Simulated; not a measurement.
Several settings converged on K2S (Fm-3m, 3 atoms in the cell)

```
K2S
1.0
    0.00000     3.68648     3.68648
    3.68648     0.00000     3.68648
    3.68648     3.68648     0.00000
K S
2 1
Direct
  0.25000   0.25000   0.25000
  0.75000   0.75000   0.75000
  0.00000   0.00000   0.00000
```

Base method: LDA (PW92), default PAW files made with PBE (plane waves).

Base settings: basis.ecutwfc = 30.9 Ry; kpoints.mp_grid.grid = 6 6 6; hamiltonian.xc = lda; hamiltonian.pseudopotentials = {kind: paw} (the program's default PAW files); scf.occupations.method = fermi_dirac; scf.occupations.width = 0.0015 Ry.

Core times come from one kind of shared machine, to one figure; runs under 30 s give none.

**Zone-centre phonons against the cutoff**

In this ladder: scf.occupations.method = fixed; scf.occupations.width = default; phonons.method = dfpt; phonons.dielectric = true; phonons.rigid_motions = translations.

The mesh stays at the base's, so the ladder's end is converged at best in this setting alone.

Frequencies are those of the unrelaxed cell, without the LO-TO term of polar crystals.

Only quantities that move along the ladder and can be compared are tabulated.

ε∞ and Born charges come from denser meshes that the program picks itself.

```tsv
basis.ecutwfc	highest zone-centre frequency (cm⁻¹)	lowest optical frequency (cm⁻¹)	mean ε∞
15.4 Ry	155.6	121.9	3.204
18.4 Ry	154.6	118.3	3.217
21.7 Ry	156.3	121.5	3.220
26.1 Ry	155.4	120.8	3.221
30.9 Ry	155.4	120.9	3.221
37.1 Ry	155.4	120.9	3.222
46.3 Ry	155.5	120.9	3.222
```

Coarsest basis.ecutwfc that holds the lowest optical frequency within 2 cm⁻¹ of the last step, with all finer ones: 21.7 Ry; the step before is off by 2.6 cm⁻¹.

Coarsest basis.ecutwfc that holds the mean ε∞ within 0.01 of the last step, with all finer ones: 18.4 Ry; the step before is off by 0.017.

**The q mesh of the phonons**

In this ladder: scf.occupations.method = fixed; scf.occupations.width = default; phonons.method = dfpt; phonons.dielectric = true; phonons.rigid_motions = translations.

Only quantities that move along the ladder and can be compared are tabulated.

Thermal sums run over frequencies interpolated from this q mesh.

| phonons.qmesh | zero-point energy (meV/atom) | vibrational free energy at 300 K (meV/atom) | core time / last (rough) |
|---|---|---|---|
| 1 1 1 | 21.88 | -49.03 | 0.3 |
| 2 2 2 | 22.22 | -46.85 | 0.6 |
| 3 3 3 | 22.24 | -47.03 | 1 |

Coarsest phonons.qmesh that holds the zero-point energy within 0.2 meV/atom of the last step, with all finer ones: 2 2 2; the step before is off by 0.36 meV/atom.

Coarsest phonons.qmesh that holds the vibrational free energy at 300 K within 1 meV/atom of the last step, with all finer ones: 2 2 2; the step before is off by 2.0 meV/atom.

On the base run: the starting cell has typed, rounded lattice constants, without a prior relaxation at this level. Its lattice was rescaled by up to half a per cent.

Keys are those of the program.
